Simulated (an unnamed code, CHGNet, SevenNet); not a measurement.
## LaSi2 (I4₁/amd, No. 141): properties by level of theory

```json
[
 {"level (code)": "CHGNet-r²SCAN", "equilibrium lattice constant a (Å)": "4.365", "lattice parameter c (Å)": "13.677"},
 {"level (code)": "SevenNet-l3i5", "equilibrium lattice constant a (Å)": "4.335", "lattice parameter c (Å)": "13.874"},
 {"level (code)": "PBEsol (unnamed code)", "equilibrium lattice constant a (Å)": "4.261", "lattice parameter c (Å)": "13.878"},
 {"level (code)": "PBE-D3(BJ) (unnamed code)", "equilibrium lattice constant a (Å)": "4.262", "lattice parameter c (Å)": "13.815"},
 {"level (code)": "PBE-D4 (unnamed code)", "equilibrium lattice constant a (Å)": "4.267", "lattice parameter c (Å)": "13.835"}
]
```

The unnamed code's density-functional and Hartree–Fock values are scalar-relativistic unless marked +SOC, with PAW data made under PBE.

Computed values are for the static lattice.

The unnamed code is a program for electronic structure.
